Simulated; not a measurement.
## BaS: strain along the normal

BaS (rock salt, Fm-3m, 33.212 Å³/atom at rest) under an equal strain ε in the (111) plane with the normal axis free, as in a coherent film. PBE in a plane-wave DFT program (PAW, default set), 420 eV, 9×9×9 Γ-centred mesh, Fermi-Dirac smearing 0.05 eV; ions are relaxed within the symmetry of each cell.

Here s stands for strain and y for normal strain.

```
strain (%)  normal strain (%)
----------  -----------------
-1.25                    1.08
-0.83                    0.71
-0.42                    0.37
0.00                     0.00
0.42                    -0.38
0.83                    -0.74
1.25                    -1.10
2.50                        ?
```

Fit y of the 7 rows that show it with a straight line. Means: s 0, y -0.009. About the means, the sum of products is -4.2435 and the sum of squares of s is 4.8556; the slope is their ratio. Least squares gives y = -0.009 - 0.8739·s. Residuals (row less fit): -0.003, -0.006, 0.012, 0.009, -0.004, -0.006, 0.001; standard error 0.008 (degrees of freedom: 5). The slope, -0.87, is the elastic response of the normal axis.

Question: Estimate the missing y (s = 2.50); what did the run itself give?

Answer: y = -0.009 - 0.8739 × 2.50 = -2.194%. The calculation gives -2.24%, 0.046% below the prediction (1.4 % of the range of y in the table once this row is filled in). The row lies outside the fitted rows, so this is an extrapolation. From the scatter of the fitted rows alone, a prediction at this place has a standard error of 0.013%, so the miss is 3.5 times that.

One order more, fitted to all 13 runs of the series, follows each to about 0.01, so the miss is the next term of a smooth law. Rows are the converged runs of the series near zero and its far end; series whose fitted rows scatter by over a few per cent of the range, as at a crossing or softening among them, aren't shown in this form. Most that stay on the fit to the last digits aren't either.
